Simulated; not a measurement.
**Point defect Cl_O in wurtzite BeO**

All values below come from PBE, PAW (plane waves to 420 eV). Cell: 96 sites, 3×2×2; final energies on a 2×2×2 shifted mesh. Site at the start: the O site. Charged cells carry a point-charge image correction with potential alignment at far atoms. Dielectric constants: PBE linear response of the host. These values are not converged in cell size to better than tenths of an eV.  Spin–orbit coupling is left out. Each state is the lowest found from its start.

| charge | moment (μB) | largest move off a lattice site (Å) | image correction with alignment (eV) |
|---|---|---|---|
| +1 | not spin-polarised | 0.41 | 0.47 |
| 0 | 1.0 | 0.57 | 0.00 |
| −1† | not spin-polarised | 0.59 | -0.01 |

† Not settled in this cell, so no level is given: charge −1: a large or scattered potential alignment.

Transition levels above the valence-band maximum: ε(+1/0) = 6.87 eV. With a charge missing or unsettled, these needn't be thermodynamic levels.

Flagged in the runs: a doubtful potential alignment, a host whose relaxation on this sampling wasn't shown to rest, a strain field that reaches the edge of the cell.
